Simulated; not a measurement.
The reference is HfO$_{2}$ in the fluorite structure (space group Fm-3m, No. 225; a = 5.044 Å).

The other end (x = 1) is ZrO$_{2}$ in the fluorite structure (space group Fm-3m, No. 225): 10.82 Å³/atom, gap 3.33 eV; this end may not be an ambient phase.

Calculations: plane-wave PAW DFT at the PBEsol level (unnamed code 420 eV), no spin-orbit coupling.

Before the change:

```
Item       Result
--------  -------
Band gap  3.69 eV
```

It is then changed as follows: a fraction x = 0.667 of the Hf sites is given to Zr, ordered in a cell of 9 atoms (starting symmetry Immm) and fully relaxed.

Starting cell:

```xyz
9
Lattice="0.0000 -2.5287 -2.5287 -5.0573 0.0000 0.0000 2.5287 5.0573 -2.5287" Properties=species:S:1:pos:R:3 pbc="T T T"
Hf     0.0000     0.0000     0.0000
Zr     0.0000     2.5287    -2.5287
Zr    -2.5287     0.0000    -2.5287
O     -1.2643     3.7930    -3.7930
O      1.2643     1.2643    -3.7930
O     -1.2643     1.2643    -1.2643
O      1.2643     3.7930    -3.7930
O     -1.2643     1.2643    -3.7930
O     -3.7930     1.2643    -1.2643
```

Q: How does this affect the gap character, band gap, deviation of the volume from the linear and mean first-shell distances?

A: The gap character (in this cell's own zone, which can be folded) is indirect, R → Γ; the band gap drops by 0.294 eV (3.69 eV → 3.39 eV); the deviation of the volume from the linear (Vegard-type) interpolation comes out as 0.0 %; the mean first-shell distances comes out as Hf–O 2.185 Å (end compound 2.184 Å), Zr–O 2.193 Å (end compound 2.193 Å).

These are small ordered cells, not random alloys; other orderings at the same x differ. Spin-orbit coupling, missing from the scalar runs, can matter with Hf. Whether these cells are dynamically stable was not tested. This is not the structure that HfO2 has at room temperature and ambient pressure. This is not the structure that ZrO2 has at room temperature and ambient pressure. Labels are those of the standard path for the cell's own space group.
